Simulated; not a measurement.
# Convergence test for TiS2 (P-3m1, 3 atoms in the cell)

```xyz
3
Lattice="1.6789 -2.9080 0.0000 1.6789 2.9080 0.0000 0.0000 0.0000 5.6128" Properties=species:S:1:pos:R:3 pbc="T T T"
Ti     0.0000     0.0000     0.0000
S      1.6789     0.9693     1.4032
S      1.6789    -0.9693     4.2096
```

Level of theory: PBE (plane waves, PAW).

The starting cell has typed, rounded lattice constants, without a prior relaxation at this level. Its lattice was rescaled by a random factor within 2.5 % of one. Spin polarisation is off, so a magnetic state, if there is one, cannot be reached. In the base run, with a pressure of about 5 GPa the cell is away from its equilibrium volume at this level. The program's pressure includes its estimate of the finite-basis (Pulay) stress.

Held fixed: basis.ecutwfc = 420 eV; hamiltonian.xc = pbe; hamiltonian.pseudopotentials = {kind: paw} (the program's default PAW files); scf.occupations.method = cold; scf.occupations.width = 0.1 eV.

One setting was refined from run 1 to run 15; energies are per atom, relative to the last run.

| run | ΔF (meV/atom) | pressure (GPa) | largest force (eV/Å) | iterations |
|---|---|---|---|---|
| 1 | 3940.5 | 47.32 | 4.002 | 13 |
| 2 | 433.3 | 9.26 | 0.291 | 10 |
| 3 | 114.7 | 6.87 | 0.295 | 6 |
| 4 | 42.9 | 5.41 | 0.509 | 6 |
| 5 | 45.0 | 5.77 | 0.465 | 6 |
| 6 | 19.9 | 5.48 | 0.441 | 6 |
| 7 | 8.3 | 5.44 | 0.414 | 6 |
| 8 | 1.87 | 5.38 | 0.402 | 6 |
| 9 | 0.58 | 5.35 | 0.403 | 6 |
| 10 | -0.19 | 5.37 | 0.397 | 6 |
| 11 | -0.30 | 5.39 | 0.391 | 6 |
| 12 | -0.29 | 5.40 | 0.386 | 6 |
| 13 | -0.18 | 5.42 | 0.382 | 6 |
| 14 | -0.05 | 5.43 | 0.380 | 6 |
| 15 | 0.00 | 5.43 | 0.381 | 6 |

Q: Which keyword was swept?

A: Several could match; the one computed here: kpoints.mp_grid.grid, over 1 1 1, 2 2 1, 3 3 2, 4 4 2, 4 4 3, 5 5 3, 6 6 4, 8 8 4, 9 9 5, 11 11 6, 13 13 7, 15 15 8, 18 18 9, 22 22 12, 28 28 14.

Keys are those of the program.
